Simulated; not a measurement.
Start of a relaxation of (Zr,Sn)O2 alloy cell Sn3ZrO8 , built as monoclinic baddeleyite and first relaxed with a machine-learned potential, which has already taken it out of that structure (each metal now has six O neighbours, not baddeleyite's seven):

```xyz
24
Lattice="10.5899 0.0000 -0.9453 0.0000 4.9069 0.0000 0.4364 0.0000 5.7553" Properties=species:S:1:pos:R:3 pbc="T T T"
Sn     1.6198     2.4484     3.7204
Zr     6.9249     2.4434     3.3559
Sn     4.0895     2.4688     1.5594
Sn     9.4269     2.4499     1.0837
Sn     4.3077     4.8916     4.4370
Sn     9.6452     4.9105     3.9614
Sn     1.4015     0.0051     0.8428
Zr     6.7067     0.0100     0.4782
O      0.8148     1.1152     5.0991
O      6.0682     1.0721     4.6124
O      4.9264     3.7584     0.1583
O     10.2358     3.8001    -0.2988
O      5.1446     3.6020     3.0360
O     10.4540     3.5603     2.5789
O      0.5966     1.3382     2.2214
O      5.8500     1.3814     1.7348
O      2.6176     3.7775     4.9572
O      7.9443     3.8286     4.4637
O      3.0927     1.1146     0.3259
O      8.3971     1.1707    -0.1776
O      3.3109     1.3388     3.2036
O      8.6153     1.2828     2.7000
O      2.3994     3.5829     2.0795
O      7.7261     3.5318     1.5860
```

The numbers are results of PBE (plane waves to 420 eV, PAW), not measurements. No spin–orbit coupling. Its k-point mesh 2×4×4, Fermi–Dirac width 0.01 eV.

Held fixed: nothing of the cell; free forces relaxed under 0.03 eV/Å.

### Question
What does it relax into, and how much energy is released?

### Answer
The energy falls by 0.064 eV, and the end has space group Pnc2.

```xyz
24
Lattice="10.5500 0.0000 -0.8722 0.0000 4.8650 0.0000 0.4766 0.0000 5.7781" Properties=species:S:1:pos:R:3 pbc="T T T"
Sn     1.6362     2.4323     3.7385
Zr     6.9219     2.4323     3.4314
Sn     4.1054     2.4455     1.5890
Sn     9.3981     2.4200     1.1512
Sn     4.3437     4.8520     4.4780
Sn     9.6364     4.8776     4.0403
Sn     1.3979     0.0002     0.8494
Zr     6.6836     0.0002     0.5423
O      0.8420     1.1173     5.1213
O      6.0968     1.0656     4.6764
O      4.9340     3.7120     0.1793
O     10.1837     3.7723    -0.2145
O      5.1722     3.5856     3.0684
O     10.4220     3.5252     2.6746
O      0.6037     1.3152     2.2323
O      5.8585     1.3669     1.7874
O      2.6459     3.7477     4.9724
O      7.9396     3.7993     4.5245
O      3.1065     1.0932     0.3703
O      8.3496     1.1538    -0.1041
O      3.3448     1.3394     3.2594
O      8.5879     1.2787     2.7850
O      2.4076     3.5499     2.0834
O      7.7013     3.4983     1.6354
```
